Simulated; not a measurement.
## P under a change: Si on a P site, symmetric start

The parent structure is a 16-atom supercell of P in the black-P type structure (space group Cmce, No. 64; a = 3.3499 Å, b = 9.8982 Å, c = 3.8267 Å; layered, stacked along the Cartesian y axis) at its relaxed geometry. At this level the relaxation shortened c from 4.38 to 3.83 Å and left the parent metallic, whereas real black phosphorus is a semiconductor. The results below belong to this collapsed structure.

The change: a neutral Si on a P site, symmetric start, atoms relaxed at fixed cell.

Calculations: DFT with PBEsol-D3(BJ), PAW potentials and a 420 eV plane-wave cutoff, no SOC. Settings: 6×6×6 k-points, 0.05 eV Fermi–Dirac smearing.

The energy gained by relaxation comes out as 0.13 eV.

Cost of the whole job for the changed cell (relaxation, final SCF and bands): about 10 core-minutes (a rough figure).

The cell is small, so the values are those of an ordered compound at a high defect concentration; dilute-limit values will differ. The Si atom started on the lattice site; the defect cell has no symmetry (P1), so none constrained the relaxation. The final runs are not spin-polarised. The defect cell is not spin-polarised.
